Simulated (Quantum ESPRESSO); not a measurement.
Output of a Quantum ESPRESSO run (abridged):

```
     Message from routine setup:
     using ibrav=0 with symmetry is DISCOURAGED, use correct ibrav instead
     G-vector sticks info
     --------------------
     sticks:   dense  smooth     PW     G-vecs:    dense   smooth      PW
     Sum        1237     997    293               138891    99465   15741

     bravais-lattice index     =            0
     lattice parameter (alat)  =       8.8462  a.u.
     unit-cell volume          =    2911.7601 (a.u.)^3
     number of atoms/cell      =            8
     number of atomic types    =            2
     number of electrons       =        80.00
     number of Kohn-Sham states=           48
     kinetic-energy cutoff     =      40.0000  Ry
     charge density cutoff     =     200.0000  Ry
     scf convergence threshold =      1.0E-11
     mixing beta               =       0.4000
     number of iterations used =            8  local-TF  mixing
     Exchange-correlation= SLA  PW   PSX  PSC
                           (   1   4  10   8   0   0   0)

     crystal axes: (cart. coord. in units of alat)
               a(1) = (   1.000000   0.000000   0.000000 )
               a(2) = (  -1.000000   1.000000   0.000000 )
               a(3) = (   0.000000   0.000000   4.206192 )

     reciprocal axes: (cart. coord. in units 2 pi/alat)
               b(1) = (  1.000000  1.000000 -0.000000 )
               b(2) = (  0.000000  1.000000  0.000000 )
               b(3) = (  0.000000 -0.000000  0.237745 )

     ./pb_pbesol_v1.uspp.F.UPF
     Pseudo is Ultrasoft + core correction, Zval = 14.0
     Using radial grid of  899 points,  6 beta functions with:
     Q(r) pseudized with  6 coefficients,  rinner =    1.000   1.000   1.000
                                                       1.000   1.000

     ./te_pbesol_v1.uspp.F.UPF
     Pseudo is Ultrasoft + core correction, Zval =  6.0
     Using radial grid of  891 points,  5 beta functions with:
     Q(r) pseudized with  6 coefficients,  rinner =    1.800   1.800   1.800
                                                       1.800   1.800

     atomic species   valence    mass     pseudopotential
     Pb               14.00   207.20000     Pb( 1.00)
     Te                6.00   127.60000     Te( 1.00)

     16 Sym. Ops., with inversion, found ( 8 have fractional translation)

   Cartesian axes

     site n.     atom                  positions (alat units)
         1        Pb     tau(   1) = (   0.0000000   0.0000000   1.7580999  )
         2        Pb     tau(   2) = (   0.5000000   0.5000000   1.0681035  )
         3        Pb     tau(   3) = (   0.0000000   0.0000000   3.1380883  )
         4        Pb     tau(   4) = (   0.5000000   0.5000000   2.4480920  )
         5        Te     tau(   5) = (   0.5000000   0.5000000   1.7580999  )
         6        Te     tau(   6) = (   0.0000000   0.0000000   1.0681035  )
         7        Te     tau(   7) = (   0.5000000   0.5000000   3.1380883  )
         8        Te     tau(   8) = (   0.0000000   0.0000000   2.4480920  )

     number of k points=    15  Marzari-Vanderbilt smearing, width (Ry)=  0.0037
                       cart. coord. in units 2pi/alat
        k(    1) = (   0.0000000   0.0000000   0.0000000), wk =   0.0312500
        k(    2) = (   0.0000000   0.1250000   0.0000000), wk =   0.1250000
        k(    3) = (   0.0000000   0.2500000   0.0000000), wk =   0.1250000
   [... 12 lines left out ...]

     Dense  grid:   138891 G-vectors     FFT dimensions: (  40,  60, 180)

     Smooth grid:    99465 G-vectors     FFT dimensions: (  36,  54, 150)

     Initial potential from superposition of free atoms

     starting charge      79.9907, renormalised to      80.0000

     negative rho (up, down):  6.672E-02 0.000E+00

     Self-consistent Calculation

     iteration #  1     ecut=    40.00 Ry     beta= 0.40
     Davidson diagonalization with overlap
     ethr =  1.00E-02,  avg # of iterations =  2.0

     Threshold (ethr) on eigenvalues was too large:
     Diagonalizing with lowered threshold

     Davidson diagonalization with overlap
     ethr =  2.66E-04,  avg # of iterations =  3.3

     negative rho (up, down):  6.363E-02 0.000E+00

     total energy              =    -761.46607477 Ry
     estimated scf accuracy    <       0.20903964 Ry

     iteration #  2     ecut=    40.00 Ry     beta= 0.40
     Davidson diagonalization with overlap
     ethr =  2.61E-04,  avg # of iterations =  1.0

     negative rho (up, down):  5.938E-02 0.000E+00

     total energy              =    -761.42008721 Ry
     estimated scf accuracy    <       0.11057328 Ry

     iteration #  3     ecut=    40.00 Ry     beta= 0.40
     Davidson diagonalization with overlap
     ethr =  1.38E-04,  avg # of iterations =  2.9

     negative rho (up, down):  6.351E-02 0.000E+00

     total energy              =    -761.44133793 Ry
     estimated scf accuracy    <       0.00704375 Ry

   [... 14 blocks of this kind left out ...]

     iteration # 18     ecut=    40.00 Ry     beta= 0.40
     Davidson diagonalization with overlap
     ethr =  1.00E-13,  avg # of iterations =  4.9

     negative rho (up, down):  6.536E-02 0.000E+00

     total energy              =    -761.44178777 Ry
     estimated scf accuracy    <          1.3E-11 Ry

     iteration # 19     ecut=    40.00 Ry     beta= 0.40
     Davidson diagonalization with overlap
     ethr =  1.00E-13,  avg # of iterations =  1.1

     negative rho (up, down):  6.536E-02 0.000E+00

     End of self-consistent calculation

          k = 0.0000 0.0000 0.0000 ( 12371 PWs)   bands (ev):

   -14.0108 -14.0103 -13.9648 -13.9648 -13.9648 -13.9648 -13.9280 -13.9280
   -13.9241 -13.9241 -13.8364 -13.8226 -13.8208 -13.8182 -13.8156 -13.8106
   -13.7951 -13.7951 -13.7835 -13.7835  -8.7799  -8.3202  -7.7558  -7.4034
    -4.5699  -4.3171  -3.7787  -3.2224  -0.8661   0.3209   0.3209   0.6115
     0.7502   0.7502   1.2445   1.2445   1.5630   1.5630   1.9555   2.2700
     4.4128   5.3129   6.1937   6.2329   6.6916   6.6917   6.7315   6.8153

          k = 0.0000 0.1250 0.0000 ( 12432 PWs)   bands (ev):

   -14.0093 -14.0088 -13.9654 -13.9654 -13.9648 -13.9648 -13.9264 -13.9264
   -13.9256 -13.9256 -13.8341 -13.8223 -13.8207 -13.8175 -13.8169 -13.8100
   -13.7953 -13.7943 -13.7846 -13.7838  -8.7008  -8.2457  -7.6905  -7.3637
    -4.7422  -4.5122  -3.9896  -3.4459  -0.7803   0.4371   0.4627   0.7089
     0.8645   0.9058   1.3544   1.4052   1.6624   1.7412   1.8517   2.3254
     4.2825   5.3409   5.9375   5.9971   6.1363   6.3505   6.4118   6.4994

   [... 13 blocks of this kind left out ...]

     the Fermi energy is     3.0251 ev

!    total energy              =    -761.44178777 Ry
     estimated scf accuracy    <          1.2E-12 Ry
     smearing contrib. (-TS)   =       0.00000000 Ry
     internal energy E=F+TS    =    -761.44178777 Ry

     The total energy is F=E-TS. E is the sum of the following terms:
     one-electron contribution =   -1014.99629504 Ry
     hartree contribution      =     542.79143177 Ry
     xc contribution           =    -309.21296853 Ry
     ewald contribution        =      19.97604403 Ry

     convergence has been achieved in  19 iterations

     negative rho (up, down):  6.536E-02 0.000E+00

     Forces acting on atoms (cartesian axes, Ry/au):

     atom    1 type  1   force =     0.00000000   -0.00000000   -0.01615206
     atom    2 type  1   force =     0.00000000    0.00000000    0.02176131
     atom    3 type  1   force =     0.00000000    0.00000000   -0.02176131
     atom    4 type  1   force =     0.00000000    0.00000000    0.01615206
     atom    5 type  2   force =     0.00000000    0.00000000   -0.01535862
     atom    6 type  2   force =     0.00000000    0.00000000    0.00614283
     atom    7 type  2   force =     0.00000000    0.00000000   -0.00614283
     atom    8 type  2   force =     0.00000000    0.00000000    0.01535862

     Total force =     0.044901     Total SCF correction =     0.000008

     negative rho (up, down):  6.536E-02 0.000E+00
          total   stress  (Ry/bohr**3)                   (kbar)     P=      -21.06
  -0.00015971   0.00000000   0.00000000          -23.49        0.00        0.00
   0.00000000  -0.00015971   0.00000000            0.00      -23.49        0.00
   0.00000000   0.00000000  -0.00011008            0.00        0.00      -16.19

   JOB DONE.
```

### Question
What input produced this log?

### Answer
Other spellings and defaults could give the same log, and not every line can be read from it. The input that was run (DFT, PBEsol, plane waves, GBRV 1.5 ultrasoft (PBESOL) pseudopotentials):

```fortran
&CONTROL
 calculation = 'scf'
 prefix = 'pwscf'
 outdir = './tmp/'
 pseudo_dir = './'
 tprnfor = .true.
 tstress = .true.
/
&SYSTEM
 ibrav = 0
 nat = 8
 ntyp = 2
 ecutwfc = 40
 ecutrho = 200
 occupations = 'smearing'
 smearing = 'marzari-vanderbilt'
 degauss = 0.0036749
/
&ELECTRONS
 conv_thr = 1.0e-11
 mixing_beta = 0.4
 mixing_mode = 'local-TF'
/
ATOMIC_SPECIES
Pb   207.2000  pb_pbesol_v1.uspp.F.UPF
Te   127.6000  te_pbesol_v1.uspp.F.UPF
ATOMIC_POSITIONS {angstrom}
Pb    0.000000000    0.000000000    8.230006510
Pb    2.340597000    2.340597000    4.999999840
Pb    0.000000000    0.000000000   14.690000160
Pb    2.340597000    2.340597000   11.459993490
Te    2.340597000    2.340597000    8.230006510
Te    0.000000000    0.000000000    4.999999840
Te    2.340597000    2.340597000   14.690000160
Te    0.000000000    0.000000000   11.459993490
K_POINTS {automatic}
8 8 1  0 0 0
CELL_PARAMETERS {bohr}
   8.846174596     0.000000000     0.000000000
  -8.846174596     8.846174596     0.000000000
   0.000000000     0.000000000    37.208707394
```

The starting cell has typed, rounded lattice constants, without a prior relaxation at this level. The slab is cut from that crystal, and its faces are unrelaxed. Its lattice was rescaled in the plane by a random factor within 2.5 % of one. Spin polarisation is off, though cut faces can carry moments; a gap of a slab can lie between surface states.
